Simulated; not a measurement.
By hand: reaction energy

Subject: the reaction energy. Reaction: 16 C (graphite) + H (atom) → HC16 (Cm). Negative: the products are lower in energy.

HC16 (Cm), 17 atoms in the cell; this is a structure built by hand that this text hasn't matched to a measured one. It was run without spin polarisation, though it has an odd number of electrons; a magnetic state, which wasn't tried, may lie lower and would make the reaction energy more negative. Conventional cell: a = 8.566 Å, b = 4.945 Å, c = 7.047 Å, α = 90.00°, β = 101.59°, γ = 90.00°.

An isolated H atom (doublet) in a box of 11 × 11 × 12 Å.

Method: PAW, neutral cells at 0 K with nuclei at rest, on structures from PBE+D3(BJ). The program runs with its default PAW set. Other levels take these structures. The lattices are those relaxed with PBE+D3(BJ), so at other levels the solids can be strained, which adds to the spread. Larger cells are relaxed on a coarser mesh till forces fall under 0.03 eV/Å, which some starts already meet.

Total energies of the cells in eV, at zero smearing width. They compare only within one column; the weights balance every element.

| cell | atoms | weight | PBE+D3(BJ) | RPBE |
|---|---|---|---|---|
| HC16 (Cm) | 17 | +1 | -4031.66489 | -4049.85299 |
| C (graphite) | 4 | −4 | -1004.33909 | -1008.87311 |
| H (atom) | 1 | −1 | -13.60341 | -13.74740 |

PBE+D3(BJ): (-4031.66489) − 4 × (-1004.33909) − (-13.60341) = -0.705 eV.

RPBE: (-4049.85299) − 4 × (-1008.87311) − (-13.74740) = -0.613 eV.

What follows from the PBE+D3(BJ) value: Per mole of the reaction as written, -0.705 eV × 96.485 = -68.0 kJ.
